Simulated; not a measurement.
Abridged output:

```
Relaxation: its limit of steps is 50 (relax.max_steps)
Pseudopotential: Sc, paw, valence charge 11
Pseudopotential: Si, paw, valence charge 4
Crystal: 4 atoms, lattice volume = 68.417 Å³
Basis set: ecut = 420 eV, 1339 PW (Γ), exchange–correlation on 54×72×50 points (8 copies of the dense FFT grid, shifted against one another)
Bands: 19, of which v1, the nominal top of the filled ones, is band 15 counted from 1 (14 counted from 0)
Symmetry: 8 space group operations
k-points: 657 of 4096
Functional: x = pbesol(κ = 0.804, μ = 0.12345679012345678), c = pbesol(β = 0.046)
SCF iter   1: F=—  HF=-5469.354866 eV  |F-HF|=—  |Δ(HF+E_count)|=         —  Δρ=3.47e-3  dr2=6.76e-3  ethr=1.77e-3  ⟨swp⟩=5.1  Hψ=62829  notcnv=0
SCF iter   2: F=—  HF=-5469.353042 eV  |F-HF|=—  |Δ(HF+E_count)|=   1.82e-3  Δρ=1.84e-3  dr2=2.41e-3  ethr=2.25e-5  ⟨swp⟩=2.1  Hψ=26496  notcnv=0
SCF 1 converged in 6 iterations: F = -5469.352517 eV  dr2 = 6.42e-9
relax step   1: F+E_penalty+E_count = -5469.35251734 eV  Δ(F+E_penalty+E_count) = +0.000e0 eV  max|allowed force component| = 1.534e-2 eV/Å  Δτ_max = 0.0000 Å  P = +3.576 GPa  Ω = 68.417 Å³  fix = [a, b, gamma]  reactions: a +3.548, b +6.876 GPa; gamma +1.337 GPa/rad  (6 SCF iters, dr2 threshold 1.00e-7 eV, accepted)
[... steps on the carried basis left out ...]
relax step   3: F+E_penalty+E_count = -5469.35261652 eV  Δ(F+E_penalty+E_count) = -7.389e-5 eV  max|allowed force component| = 1.137e-3 eV/Å  Δτ_max = 0.0020 Å  P = +3.407 GPa  Ω = 68.511 Å³  energy of the carried Pulay correction = -1.440e-5 eV  fix = [a, b, gamma]  reactions: a +3.400, b +6.827 GPa; gamma +1.376 GPa/rad  (4 SCF iters, dr2 threshold 7.14e-8 eV, accepted)
Crystal: 4 atoms, lattice volume = 68.511 Å³
SCF iter   1: F=—  HF=-5469.352622 eV  |F-HF|=—  |Δ(HF+E_count)|=         —  Δρ=4.89e-6  dr2=2.00e-8  ethr=8.26e-8  ⟨swp⟩=3.0  Hψ=93514  notcnv=0
SCF iter   2: F=—  HF=-5469.352631 eV  |F-HF|=—  |Δ(HF+E_count)|=   9.13e-6  Δρ=2.73e-6  dr2=7.47e-9  ethr=6.67e-11  ⟨swp⟩=2.1  Hψ=22077  notcnv=0
SCF 4 converged in 5 iterations: F = -5469.352631 eV  dr2 = 8.81e-13
SCF converged after 5 iterations
Free energy (F): -5469.352631 eV
Internal energy: -5469.282054 eV  (E = F + TS)
E sigma→0 (E₀):  -5469.317342 eV
Entropy (-TS):   -0.070577 eV (-17.644 meV/atom)
Fermi energy:    10.962902 eV
--- Forces (eV/Å), atoms counted from 1 ---
  atom   1  Sc     0.00000000    -0.00120388     0.00000000
  atom   2  Sc     0.00000000     0.00120388     0.00000000
  atom   3  Si    -0.00000000     0.00111474     0.00000000
  atom   4  Si    -0.00000000    -0.00111474     0.00000000
--- Stress (GPa, compression-positive) ---
        3.873776       0.000000      -0.000000
        0.000000       6.355528       0.000000
       -0.000000       0.000000      -0.006401
  P = ⅓ Tr σ = 3.4076 GPa (34.076 kbar)
--- Relaxed structure (3 steps of the walk, 3 accepted, 1 SCFs on fresh bases) ---
  cell:  # Å, volume = 68.5108 Å³
    - [3.864779082, -2.2270787607131196e-95, -2.9309271988615513e-19]
    - [1.932389541, 4.8117872338, -1.4654635994307213e-19]
    - [-2.7900719413389687e-19, 4.157810838995729e-33, 3.68407067588214]
  atoms:
    - { symbol: Sc, position: [0.13919855081818078, 0.7216028983636384, 0.7499999999999999] }
    - { symbol: Sc, position: [0.8608014491818192, 0.2783971016363616, 0.25] }
    - { symbol: Si, position: [0.41882150806381435, 0.1623569838723713, 0.7499999999999999] }
    - { symbol: Si, position: [0.5811784919361856, 0.8376430161276287, 0.25] }
```

Problem. What was computed, and what are the main results?

Solution. ScSi, 4 atoms in the cell, with DFT with PBEsol, PAW potentials and a 420 eV plane-wave cutoff, no SOC. The last SCF converged to F = -5469.352631 eV, or -1367.3382 eV per atom, at a pressure of 3.41 GPa. The total energy compares only with runs of the same code, potentials and settings.

The cells carry an imposed strain or load. Stability against distortions was not tested. All final runs are without spin polarisation. The cell was made from ScSi (space group Cmcm, No. 63; a cell from a computed database, its experimental status unchecked) by this change: biaxial strain −2.04 %, plane normal [001], relaxed out of plane.

Keys are those of the program.
